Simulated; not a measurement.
The reference is Ge2Sb2Te5 in the ordered Kooi stacking, Te-Sb-Te-Ge-Te-Ge-Te-Sb-Te (space group P-3m1, No. 164; a = 4.266 Å, c = 17.619 Å). Real crystals mix Ge and Sb on these layers.

The values are results of r2SCAN (PAW; 500 eV plane waves; no spin-orbit coupling), not measurements.

Base values:

The valence-band top at Γ comes out as 0.00, -0.60, -0.80 eV, the gap character is indirect, Γ → K–Γ (88 % along) and the width of the top valence band is 0.95 eV.

Modification: cell and atoms relaxed at a pressure of 2.1 GPa.

### Question
What happens to the valence-band top at Γ, gap character and width of the top valence band?

### Answer
The valence-band top at Γ (three highest levels, from the VBM) changes from 0.00, -0.60, -0.80 eV to 0.00, -0.80, -1.03 eV; the gap character goes from indirect, Γ → K–Γ (88 % along) to direct at Γ; the width of the top valence band goes up by 0.497 eV, from 0.95 eV to 1.44 eV.

With Sb and Te present, leaving out spin-orbit coupling can change the band edges. Load acts through the strain it causes; cell and atoms are relaxed under it. Whether these cells are dynamically stable was not tested.
